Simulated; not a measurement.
A bare Al wire along [100], 13 atoms a period, stretched and compressed along its axis from its relaxed period of 4.138 Å, atoms relaxed at each length.

Level of theory: PBE (plane waves to 420 eV, PAW). Mesh 1×1×16. No spin polarisation. Isolated but for its images some 11 Å away. An idealised model, cut from the bulk lattice. It keeps the symmetry and period of its start, so it need not be a minimum against all distortions. Buckling under compression is shut out by symmetry and the short period. Energies are free energies at a Fermi–Dirac width of 0.05 eV, from the unstrained cell.

| strain (%) | energy (meV a period) | axial force (nN) |
|---|---|---|
| -3.0 | +22 | -0.37 |
| -1.5 | +15 | -0.35 |
| 0.0 | 0 | -0.03 |
| +1.5 | +22 | +1.19 |
| +3.0 | +91 | +2.36 |
| +6.0 | +326 | +3.32 |
